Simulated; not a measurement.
Starting structure for Cl on the 1x1 (0001) surface of Ti3Al (cut with top plane Al + 3 Ti), one in a 1x1 cell, started at the site 'bridge Ti-Ti (span 3.0 Å)'.

Host crystal: Ti3Al, a metal or without a clear band gap (PBE).

```xyz
17
Lattice="5.7555 0.0000 0.0000 -2.8778 4.9844 0.0000 0.0000 0.0000 26.0000" Properties=species:S:1:pos:R:3 pbc="T T T"
Al     2.8778     1.6615     9.4414
Ti    -1.3769     4.1179     9.6127
Ti     0.0000     1.7331     9.6127
Ti     1.3769     4.1179     9.6127
Al     0.0000     3.3230    11.8849
Ti     1.4587     0.8422    11.7763
Ti     2.8778     3.3001    11.7763
Ti     4.2968     0.8422    11.7763
Al     2.8778     1.6615    14.1151
Ti    -1.4191     4.1422    14.2237
Ti     0.0000     1.6844    14.2237
Ti     1.4191     4.1422    14.2237
Al     0.0000     3.3230    16.5586
Ti     1.5009     0.8665    16.3873
Ti     2.8778     3.2513    16.3873
Ti     4.2546     0.8665    16.3873
Cl    -2.1273     4.5512    18.6186
```

The numbers are results of PBE (plane waves to 420 eV, PAW), not measurements.

Model: 17-atom slab, 7.1 Å thick at the start under the adsorbate (thin: gaps and levels are the slab's own), 6x6x1 mesh, Fermi-Dirac 0.1 eV, dipole correction, 8 atoms held, the rest relaxed; start symmetry kept, larger cells not searched; no spin, no spin-orbit, no U, no dispersion correction. Held atoms (counted from 1): 1, 2, 3, 4, 5, 6, 7, 8.

### Question
Which atoms move most when this structure relaxes, how far, and what energy is gained?

### Answer
the energy falls by 0.63 eV. At the end it is bonded to 3 Ti. In PBE it is, or lies within 0.03 eV of, the lowest of the starts that converged. Moves over a fifth of the largest (Å, atoms counted from 1):

```json
[
 {"atom": "Cl17", "Δx": "-0.73", "Δy": "0.42", "Δz": "-0.38"}
]
```

Path of the relaxation:

```csv
step,E − E_final (eV),largest force component (eV/Å)
1,0.629,1.397
2,0.313,0.598
3,0.189,0.384
4,0.092,0.342
5,0.023,0.186
6,0.000,0.025
7,0.000,0.025
```
